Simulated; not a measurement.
Consider this model of molten Ti20O38. The frame is taken from the liquid, at a set temperature of 2600 K (mean kinetic temperature of the stretch 2849 K), run with the CHGNet potential and a short-range wall. O atoms were pushed apart under 1.9 Å during the dynamics, to hinder bonds among them. The volume is set by the preparation, not predicted. It is a model cell: composition and starting density were chosen by hand, and all elements were melted together. Formal charges leave 4 electrons over. Levels lie close to the Fermi energy in this frame, and no moments were tried. The stretch lasted under a few ps.

```
CELL_PARAMETERS angstrom
      9.09231     0.00000     0.00000
      0.00000     9.09231     0.00000
      0.00000     0.00000     9.09231
ATOMIC_POSITIONS crystal
  Ti 0.23295 0.23141 0.88186
  Ti 0.37975 0.53133 0.18833
  Ti 0.76516 0.21902 0.04689
  Ti 0.31336 0.93046 0.02376
  Ti 0.89715 0.03063 0.78782
  Ti 0.18737 0.49201 0.51177
  Ti 0.04969 0.85558 0.34073
  Ti 0.91606 0.73313 0.58376
  Ti 0.85399 0.39080 0.49927
  Ti 0.44559 0.21746 0.16716
  Ti 0.93612 0.80558 0.03391
  Ti 0.08494 0.12937 0.49350
  Ti 0.75515 0.03325 0.35748
  Ti 0.56887 0.79806 0.17172
  Ti 0.39099 0.97583 0.49271
  Ti 0.50539 0.08964 0.75495
  Ti 0.54318 0.62761 0.47027
  Ti 0.96381 0.42663 0.85679
  Ti 0.05475 0.45522 0.15031
  Ti 0.44223 0.32122 0.54716
  O  0.47184 0.99901 0.17763
  O  0.88938 0.89941 0.48880
  O  0.53935 0.61438 0.28113
  O  0.10002 0.69316 0.47206
  O  0.40166 0.29486 0.72799
  O  0.22055 0.29406 0.49565
  O  0.25781 0.11737 0.06268
  O  0.85672 0.21004 0.52799
  O  0.58891 0.18621 0.95801
  O  0.90962 0.99721 0.22998
  O  0.41881 0.93015 0.84559
  O  0.41279 0.30879 0.32193
  O  0.94607 0.78197 0.79198
  O  0.20152 0.98089 0.34442
  O  0.52993 0.14026 0.54124
  O  0.29932 0.05816 0.65373
  O  0.20532 0.39813 0.97376
  O  0.36332 0.53290 0.56211
  O  0.71147 0.01140 0.71140
  O  0.46753 0.40350 0.07045
  O  0.88741 0.00250 0.97357
  O  0.21655 0.50018 0.30176
  O  0.98400 0.56573 0.97549
  O  0.41504 0.73181 0.07096
  O  0.66475 0.24226 0.25246
  O  0.88757 0.45272 0.32517
  O  0.44030 0.81579 0.55584
  O  0.01663 0.23210 0.88184
  O  0.67941 0.85179 0.32683
  O  0.06223 0.03502 0.67656
  O  0.14497 0.83755 0.00710
  O  0.97759 0.29338 0.14199
  O  0.71852 0.77969 0.02518
  O  0.99967 0.73385 0.19439
  O  0.62471 0.44096 0.47687
  O  0.77740 0.40588 0.92292
  O  0.01455 0.45094 0.64133
  O  0.74539 0.66361 0.55580
```

The numbers are results of PBE, scalar-relativistic without spin-orbit coupling (plane waves to 420 eV, PAW), not measurements. Sampling: the zone centre alone; Fermi-Dirac width 0.1 eV; no spin polarisation. One k-point is coarse where levels lie close to the Fermi energy, as here: forces can move by some tenths of an eV/Å on a denser mesh.

What static pressure (without the ions' kinetic part) does the frame have on this sampling and cutoff?

5.04 GPa

Give the DFT forces beside those of the CHGNet potential, and the mean absolute difference of the components.


```csv
atom,Fx,Fy,Fz,Fx CHGNet,Fy CHGNet,Fz CHGNet
Ti1,-0.98,0.34,0.10,-0.78,0.02,0.35
Ti2,1.21,-0.36,-3.05,0.45,-0.29,-2.77
Ti3,-1.05,1.36,0.37,-0.81,1.42,0.62
Ti4,1.39,-2.64,-1.17,1.33,-2.73,-0.86
Ti5,-1.09,-1.23,-2.94,-0.83,-1.25,-2.27
Ti6,-3.42,1.49,-1.17,-3.98,0.89,-1.08
Ti7,-1.02,0.02,0.64,-1.23,0.06,0.48
Ti8,2.10,0.03,4.80,2.43,-0.09,4.72
Ti9,-2.87,5.38,-0.28,-2.66,5.78,-0.11
Ti10,2.63,-1.34,-2.33,2.60,-1.81,-2.79
Ti11,-2.39,0.11,-4.94,-2.68,0.53,-5.68
Ti12,0.03,-1.09,2.23,0.25,-0.63,1.67
Ti13,1.28,0.49,-0.44,1.21,0.79,-0.54
Ti14,3.28,1.43,-4.40,3.18,1.87,-4.37
Ti15,-2.54,3.81,-1.42,-2.58,4.46,-1.18
Ti16,1.33,-1.13,1.21,1.36,-1.01,1.14
Ti17,2.00,0.51,4.94,2.12,0.19,4.42
Ti18,-1.55,-1.76,-2.37,-1.53,-1.53,-2.69
Ti19,-0.09,2.35,0.82,-0.31,3.00,0.81
Ti20,1.19,1.15,-3.51,1.38,1.30,-4.53
O21,0.35,-1.12,0.59,0.30,-1.23,0.40
O22,0.96,1.92,-1.26,1.03,2.31,-1.23
O23,0.17,0.16,-1.62,0.61,-0.11,-1.63
O24,-0.88,0.56,0.29,-0.76,0.47,0.50
O25,-0.80,-0.62,4.66,-0.79,-0.41,5.10
O26,-0.87,-1.14,0.49,-1.04,-1.46,0.52
O27,0.03,3.03,-0.99,-0.08,3.02,-0.90
O28,1.36,-5.08,-0.98,1.27,-5.68,-0.94
O29,0.83,-1.19,-0.06,0.38,-1.47,-0.43
O30,-0.88,0.78,1.91,-0.47,0.70,1.88
O31,0.14,1.02,1.29,0.43,0.87,1.18
O32,-1.07,0.93,1.75,-1.42,1.54,2.55
O33,-0.90,0.89,-1.63,-1.00,0.98,-1.86
O34,1.27,1.12,1.89,0.91,1.04,1.71
O35,1.28,-1.92,-1.50,1.29,-1.68,-1.20
O36,1.18,-0.54,-1.53,1.56,-0.47,-1.23
O37,-0.18,0.79,0.55,-0.14,1.00,0.38
O38,2.62,1.03,0.47,3.13,1.46,0.95
O39,-0.50,1.10,1.13,-0.95,0.77,0.87
O40,-0.70,0.06,0.26,-0.65,0.74,0.03
O41,-0.78,1.32,2.15,-0.77,1.43,2.38
O42,-1.52,0.35,-1.24,-1.45,0.01,-1.20
O43,1.09,3.14,3.46,1.30,3.06,3.46
O44,-2.72,-1.72,0.45,-2.67,-1.85,0.07
O45,1.65,-2.96,-2.51,1.88,-3.27,-2.83
O46,1.83,0.75,0.05,2.10,1.10,-0.42
O47,1.71,-3.69,0.16,1.78,-4.36,0.50
O48,0.31,-1.57,-1.82,0.54,-1.70,-1.74
O49,-0.28,1.19,2.35,-0.34,0.89,2.31
O50,-0.10,1.04,-1.93,-0.71,0.73,-1.89
O51,0.37,1.03,-0.46,0.40,0.99,-0.49
O52,-1.07,-2.16,-0.49,-1.15,-3.10,-0.68
O53,-0.54,0.04,2.45,-0.54,-0.10,2.43
O54,0.39,-2.97,2.95,0.73,-3.14,3.93
O55,-0.44,-1.49,1.90,-0.81,-1.29,2.14
O56,0.24,-2.39,0.04,0.11,-2.35,0.29
O57,-0.96,0.76,0.02,-0.48,0.86,0.02
O58,-2.03,-1.37,-0.35,-2.47,-1.27,-0.27
```
(forces in eV/Å)
Mean absolute difference 0.244 eV/Å against an r.m.s. DFT component of 1.81 eV/Å.
